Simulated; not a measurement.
CdS/CdS0.75Se0.25 wurtzite (0001) superlattice on CdS (the alloy is one fixed pattern in a 16-atom cell, repeated, and so ordered), with 6 Cd–anion double layers of CdS and 6 of the alloy per period, space group P3m1.

CdS/CdS0.75Se0.25 wurtzite (0001) superlattice on CdS (the alloy is one fixed pattern in a 16-atom cell, repeated, and so ordered): a = b = 8.3926 Å, c = 41.4105 Å, α = β = 90.00°, γ = 120.00°

These are PBE (plane waves to 420 eV, PAW) values and carry that method's errors. No spin–orbit coupling; PBE gaps are too small against experiment. Its k-point mesh 4×4×1, Fermi–Dirac width 0.01 eV.

List the levels next to the gap at Γ of this cell's own (folded) zone, from the top of the valence band (the table ends after a fixed count of bands, which can cut a degenerate set).


```csv
band,E − E_v (eV)
v4,-0.072
v3,-0.072
v2,0.000
v1,0.000
c1,0.965
c2,1.487
c3,1.488
c4,2.206
```
